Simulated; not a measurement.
# Amorphous Nb24P24

Preparation: random packing, a CHGNet melt and quench, and a DFT relaxation. The hot cell started wider than the set density and was brought back towards it in steps. It is the lowest in DFT energy of 2 quenches. It is a model cell: composition and starting density were chosen by hand, and all elements were melted together. No dispersion term was used.

The numbers are results of PBE, scalar-relativistic without spin-orbit coupling (plane waves to 420 eV, PAW), not measurements. Geometry, pressure, stress and energy are those of the PBE run. Its sampling: a 2×2×2 Γ-centred mesh; Fermi-Dirac width 0.1 eV; no spin polarisation.

The number of atoms in the cell comes out as 48, the density (volume relaxed, without dispersion) comes out as 6.23 g/cm³ and the volume per atom is 16.51 Å³. The pressure on a 2×2×2 Γ-centred mesh comes out as 1.4 kbar. The largest force and stress component on that mesh (the relaxation ran on one k-point at (1/4, 1/4, 1/4)) is 0.29 eV/Å and 2.0 GPa, the energy relative to NbP (I4_1md) (lowest mix at this level among the phases computed, not always the ambient ones) comes out as 0.445 eV/atom and the gap on a 2×2×2 Γ-centred mesh (PBE) is within the smearing (under twice its width).

Cut-offs for bonds: Nb-Nb 3.82 Å, Nb-P 3.08 Å, P-P 2.57 Å.

- Mean coordination of Nb = 12.92 (5 with 11, 4 with 12, 5 with 13, 8 with 14, 2 with 15)
- Mean coordination of P = 5.92 (8 with 5, 10 with 6, 6 with 7)
- Mean Nb-Nb bond = 3.274 Å (spread 0.238 Å, 86 counted)
- Mean Nb-P bond = 2.605 Å (spread 0.132 Å, 138 counted)

Its density started from a set value of 6.77 g/cm³. The simulated quench (nominally 180 K/ps over its main leg) is rapid and tends to freeze in more defects than a deposited or slowly cooled glass has. Values belong to this one cell and scatter from quench to quench. The volume was free in the relaxation, at fixed shape. Stress components on the final sampling reach 2.0 GPa. On a 2×2×2 Γ-centred mesh force components of up to 0.29 eV/Å stay, since the relaxation ran on one k-point at (1/4, 1/4, 1/4).
